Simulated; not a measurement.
Consider a (001) superlattice of 4 unit cells of BaTiO3 and 4 of NaTaO3 (both in the cubic perovskite type), in-plane lattice that of SrTiO3; the first cation plane of NaTaO3 is replaced by that of BaTiO3, so both interfaces are alike; the cell holds Ba5O24Ti4Ta4Na3 (BaTiO3 and NaTaO3 held in this type, which need not be the stable form; untilted and non-polar, as the cell's symmetry holds it, where a distortion can lie lower).

Level of theory: PBE (plane waves to 420 eV, PAW). Scalar-relativistic, without spin–orbit coupling; the runs are not spin-polarised. Its k-point mesh 9×9×1, Fermi–Dirac width 0.05 eV.

### Question
Predict its period and gap.

### Answer
```
Item                                                                                                                                                                                     Value
-------------------------------------------------------------------------  -------------------------------------------------------------------------------------------------------------------
period                                                                                                                                                                                 32.92 Å
in-plane lattice vector                                                                                                                                                                3.936 Å
strain of bulk BaTiO3 held on this lattice, in plane and along the normal                                                                                                -2.06 %, then +1.61 %
strain of bulk NaTaO3 held on this lattice, in plane and along the normal                                                                                                -1.02 %, then +0.34 %
PBE gap of the superlattice by band count                                                                                            none or nearly none, so that it is metallic at this level
band offsets                                                               not given, since the middle of a layer isn't like its bulk (the averaged potential bends, or planes rumple or pair)
```
